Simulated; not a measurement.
Take GaN in the wurtzite structure (space group P6_3mc, No. 186; a = 3.218 Å, c = 5.243 Å) as the base.

(Cell as relaxed with PBE.)

Levels (PAW): PBE (420 eV, no spin-orbit coupling); r2SCAN (500 eV, no SOC).

Each level relaxes its own structure.

| base | PBE | r2SCAN |
|---|---|---|
| volume per atom | 11.76 Å³ | 11.37 Å³ |
| lattice parameter a | 3.218 Å | 3.183 Å |
| band gap | 1.71 eV | 2.35 eV |

Now apply this change: a fraction x = 0.5 of the Ga sites is given to Al, ordered in a cell of 12 atoms (starting symmetry Cm) and fully relaxed.

```tsv
quantity	PBE	r2SCAN
shift of the gap caused by the change	+1.09 eV	+1.17 eV
band gap	2.80 eV	3.52 eV
volume per atom	11.20 Å³	10.89 Å³
valence-band top at Γ (three highest levels, from the VBM)	0.00, -0.01, -0.07 eV	0.00, -0.01, -0.07 eV
gap character (in this cell's own zone, which can be folded)	direct at Γ	direct at Γ
```

PBE's shift of the gap caused by the change lies 0.08 eV below r2SCAN's; PBE's band gap lies 0.72 eV below r2SCAN's; PBE's volume per atom lies 0.31 Å³ above r2SCAN's (2.8 %); the two agree on the valence-band top at Γ and gap character. Neither level is exact; r2SCAN is the comparison here, not a measurement.

These are small ordered cells, not random alloys; other orderings at the same x differ. No phonon test of stability was made. Labels are those of the standard path for the cell's own space group.
